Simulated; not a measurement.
AlN (wurtzite), cut as (10-10) film, 4 layers, bare; geometry relaxed with PBE. The relaxation kept the symmetry of its start, so a lower minimum of less symmetry isn't excluded. The in-plane lattice is held at the bulk value. The smallest surface cell admits no reconstruction. With PBE the gap on the k-mesh of the run is 2.64 eV. k-points: Γ-centred 8×5×1 mesh; occupations: Fermi-Dirac, 0.020 eV; spin polarisation not allowed. Spin-orbit coupling is left out.

Q: What gap does HSE06 give on the same geometry and mesh?

A: 3.82 eV, wider by 1.18 eV.
